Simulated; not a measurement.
Start from VPbO3 in the cubic perovskite structure (space group Pm-3m, No. 221; a = 3.845 Å; a cell from a computed database, its experimental status unchecked).

Method: PBEsol (plane waves to 420 eV, PAW, scalar-relativistic without spin-orbit coupling).

For the base:

| Property | Value |
|---|---|
| Density | 8.94 g/cm³ |
| Largest site moment | 0.00 μB |

The change: Pt takes the place of Pb on all its sites, then cell and atoms are relaxed.

Tabulated Pauling electronegativity and covalent radius: Pb 2.33, 1.46 Å; Pt 2.28, 1.36 Å.

Task: What happens to the density?

Result: The density rises by 0.40 g/cm³ (8.94 g/cm³ → 9.34 g/cm³).

Task: How does this affect the largest site moment?

Result: The largest site moment goes from zero to 0.82 μB.

The magnetic state is the one reached from the starting moments; the real material's order can differ, and small cells can't hold many antiferromagnetic ones. Stability against distortions was not tested. As relaxed here, VPtO3 is a hypothetical phase, not in the database extracts checked. Starting moments died away, wholly or in part, for the base; another magnetic solution may exist. No Hubbard U is applied, and correlation can decide whether such a compound is a metal. Spin-polarised in the final run: VPtO3; the other runs are not. An odd electron count without spin: VPbO3. Many cubic perovskites are stable only at high temperature; tilts and polar distortions were not tested.

The program is a first-principles code.
